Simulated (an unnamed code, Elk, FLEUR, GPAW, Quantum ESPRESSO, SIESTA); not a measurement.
# One structure in several programs: Mn3Si (Fm-3m, 4 atoms in the cell)

Self-consistent single point, at a second geometry (lattice scaled by 0.98). First geometry:

```
Mn3Si
1.0
    0.00000     2.82192     2.82192
    2.82192     0.00000     2.82192
    2.82192     2.82192     0.00000
Mn Si
3 1
Direct
  0.25000   0.25000   0.25000
  0.75000   0.75000   0.75000
  0.50000   0.50000   0.50000
  0.00000   0.00000   0.00000
```
Moments meant for the start (each program seeds them in its own way; μB, in the order of the atoms Mn Mn Mn Si): 4.0 4.0 4.0 0.0.

Shared settings, as the unnamed code writes them: kpoints.mp_grid.grid = 7 7 7; scf.occupations.method = fermi_dirac; scf.occupations.width = 0.0073 Ry. Potentials and cutoffs stand in the table.

| code | model | ΔF from the first geometry (meV/atom) | pressure (GPa) | size of the net moment (μB/atom) | cutoff |
|---|---|---|---|---|---|
| GPAW | LDA (Perdew-Wang 92), GPAW PAW datasets LDA (gpaw-data 1.0.1) | – | -3.97 | 0.36 | 850 eV |
| Elk | LDA (PW92), all-electron FP-LAPW, Elk's shipped species files, APW+lo basis with extra local orbitals | – | – | 0.36 | rgkmax 8 |
| Quantum ESPRESSO | LDA (PZ), GBRV 1.5 ultrasoft (LDA) pseudopotentials | -48.4 | -5.35 | 0.35 | 50 Ry |
| unnamed code | LDA (PW92), PAW files made with PBE | -48.9 | -5.52 | 0.36 | default |
| FLEUR | LDA (Perdew-Zunger), all-electron FLAPW (FLEUR), scalar-relativistic valence | -52.1 | – | 0.36 | Kmax 3.8 1/bohr |
| SIESTA | LDA PW92, numerical atomic orbitals DZP, PseudoDojo LDA standard norm-conserving potentials (rewritten from UPF to PSML) | -59.4 | -8.23 | 0.35 | grid 300 Ry |

A dash marks a value that a program does not give, or that is left out as unsure.

On the unnamed code's run: the moments started parallel but ended ferrimagnetic, with 1.70 μB on the third Mn and -0.17 μB on each of the other two. The program warned that a starting moment was not kept.

The spread over the programs that give each value: pressure within 4.26 GPa; size of the net moment within 0.01 μB/atom.

SIESTA uses small atom-centred bases, whose incompleteness enters pressures, forces and empty levels differently from a plane-wave cutoff. Elk and FLEUR treat all electrons, but the usual bases taken here (sphere radii, linearisation, local orbitals, empty states) were not tested for convergence, so the values are no reference for the others. The unnamed code's pressure is given at a fixed set of plane waves, as the other plane-wave codes print theirs; with its correction for the finite basis it is -5.24 GPa (the shift of 0.28 GPa shows how far the cutoff is from converged). The same LDA comes in different parametrisations, which differ slightly. In the pressure, GPAW (by 1.38) and SIESTA (by 2.88) lie more than 1 GPa from the median of the plane-wave programs.

The starting cell comes from a database of computed structures (which also holds hypothetical and non-ambient phases and stackings), without a prior relaxation at this level. For this run, on top of that: lattice scaled by 0.98.

Keys are those of the unnamed code.
